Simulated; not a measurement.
Ga(P,As): Ga₈As₃P₅

A 32-atom cell of Ga(P,As) started in the zinc blende structure, site fractions P 0.625, As 0.375, short-range order -0.07 in the first shell of the mixed sites (0 is random, a negative value favours unlike neighbours), space group Cm at the end.

The mixing enthalpy is taken against the end members in the zinc blende type, relaxed in the same cell and mesh.

These are PBE (plane waves to 420 eV, PAW) values and carry that method's errors. Spin–orbit coupling is left out; PBE gaps are too small against experiment. Its k-point mesh 3×3×3, Fermi–Dirac width 0.01 eV.

| Quantity | Value |
|---|---|
| volume per atom | 21.86 Å³ |
| Ga–P bonds | 2.396 Å on average, from 2.375 to 2.412 (40) |
| As–Ga bonds | 2.466 Å on average, from 2.449 to 2.482 (24) |
| mixing enthalpy per site of the mixed sublattice | 13 meV |
| departure of the mean lattice parameter from Vegard's line | under 0.15 %, inside the noise of the relaxations |
| PBE gap over the mesh and listed points off it | 1.00 eV |

```xyz
32
Lattice="-5.5927 5.5927 5.5918 5.5932 -5.5932 5.5928 5.5912 5.5917 -5.5923" Properties=species:S:1:pos:R:3 pbc="T T T"
Ga     5.5842     2.7873    -2.7836
Ga     5.5379     0.0536     0.0364
Ga     5.6227    -2.7661     2.7591
Ga     2.7644     5.5619    -2.8337
Ga    -0.0146    -0.0822    -0.0092
Ga     2.7999     2.7916    -0.0927
Ga     2.8026    -0.0754     2.8078
Ga     5.6669     2.7889     2.8078
Ga     2.7659    -2.7654     5.6284
Ga     0.0372     5.5543     0.0304
Ga    -0.0500     2.8301     2.7581
Ga     2.7613     5.6415     2.7581
Ga     0.0825     0.0144     5.5831
Ga     2.8038     2.7876     5.6621
Ga    -2.7886     5.5999     2.8082
Ga    -2.8275     2.8270     5.6279
P      1.3990    -1.4205     4.1958
P      6.9902     1.3966     1.3979
P      1.3968     4.1946    -1.4219
As    -1.4179     1.3959     4.1962
As     1.3991     1.3779     1.3784
As     4.2136     4.1923     1.3784
As     4.2127     1.3787     4.2120
P     -4.1724     4.1939     4.1954
P     -1.4204     4.2176     1.3961
P      1.3739     7.0119     1.3961
As     1.3776     4.2138     4.2160
As     4.1970    -4.1751     4.1967
P      1.4198     1.3970     7.0130
P      4.1939     4.1722    -4.1716
P      4.1940     1.3974    -1.4170
P      4.1949    -1.3988     1.3979
```
